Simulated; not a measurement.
Starting structure for F on the 1x1 (110) surface of 3C silicon carbide (cut with top plane C + Si), one in a 2x2 cell, started at the site 'hollow Si'.

Host crystal: 3C silicon carbide, with a band gap (PBE, scalar-relativistic without spin-orbit coupling).

```
CELL_PARAMETERS angstrom
      6.19426     0.00000     0.00000
      0.00000     8.76000     0.00000
      0.00000     0.00000    27.00000
ATOMIC_POSITIONS crystal
  C  0.00000 0.36841 0.35704
  C  0.00000 0.86841 0.35704
  C  0.50000 0.36841 0.35704
  C  0.50000 0.86841 0.35704
  Si 0.25000 0.27125 0.36602
  Si 0.25000 0.77125 0.36602
  Si 0.75000 0.27125 0.36602
  Si 0.75000 0.77125 0.36602
  C  0.25000 0.11854 0.41341
  C  0.25000 0.61854 0.41341
  C  0.75000 0.11854 0.41341
  C  0.75000 0.61854 0.41341
  Si 0.00000 0.99658 0.41191
  Si 0.00000 0.49658 0.41191
  Si 0.50000 0.99658 0.41191
  Si 0.50000 0.49658 0.41191
  C  0.00000 0.37268 0.47117
  C  0.00000 0.87268 0.47117
  C  0.50000 0.37268 0.47117
  C  0.50000 0.87268 0.47117
  Si 0.25000 0.24764 0.47189
  Si 0.25000 0.74764 0.47189
  Si 0.75000 0.24764 0.47189
  Si 0.75000 0.74764 0.47189
  C  0.25000 0.12267 0.52883
  C  0.25000 0.62267 0.52883
  C  0.75000 0.12267 0.52883
  C  0.75000 0.62267 0.52883
  Si 0.00000 0.99762 0.52811
  Si 0.00000 0.49762 0.52811
  Si 0.50000 0.99762 0.52811
  Si 0.50000 0.49762 0.52811
  C  0.00000 0.36850 0.58659
  C  0.00000 0.86850 0.58659
  C  0.50000 0.36850 0.58659
  C  0.50000 0.86850 0.58659
  Si 0.25000 0.24654 0.58809
  Si 0.25000 0.74654 0.58809
  Si 0.75000 0.24654 0.58809
  Si 0.75000 0.74654 0.58809
  C  0.25000 0.11836 0.64296
  C  0.25000 0.61836 0.64296
  C  0.75000 0.11836 0.64296
  C  0.75000 0.61836 0.64296
  Si 0.00000 0.02120 0.63398
  Si 0.00000 0.52120 0.63398
  Si 0.50000 0.02120 0.63398
  Si 0.50000 0.52120 0.63398
  F  0.00000 0.11836 0.68963
```

Computed with PBE (plane waves to 420 eV, PAW).

Slab: 49 atoms, 7.7 Å thick at the start under the adsorbate (thin: gaps and levels are the slab's own); k 3x3x1, smearing 0.01 eV, dipole-corrected; 24 atoms held, the rest relaxed; held to the start's symmetry, so lower structures may exist; spin-polarised, no spin-orbit, no U, no dispersion correction. Held atoms (counted from 1): 1, 2, 3, 4, 5, 6, 7, 8, 9, 10, 11, 12, 13, 14, 15, 16, 17, 18, 19, 20, 21, 22, 23, 24.

**Question.** Which atoms move most when this structure relaxes, how far, and what energy is gained?

**Answer.** the energy falls by 3.73 eV. The run ends with a moment of 1.0 μB a cell. At the end it is bonded to Si. In PBE it is, or lies within 0.03 eV of, the lowest of the starts that converged. Moves over a fifth of the largest (Å, atoms counted from 1):

```tsv
atom	Δx	Δy	Δz
F49	0.00	-1.86	0.16
```

Path of the relaxation:

```
step  E − E_final (eV)
----  ----------------
1                3.726
3                1.991
4                1.546
6                0.925
8                0.395
10               0.090
11               0.018
13               0.000
```
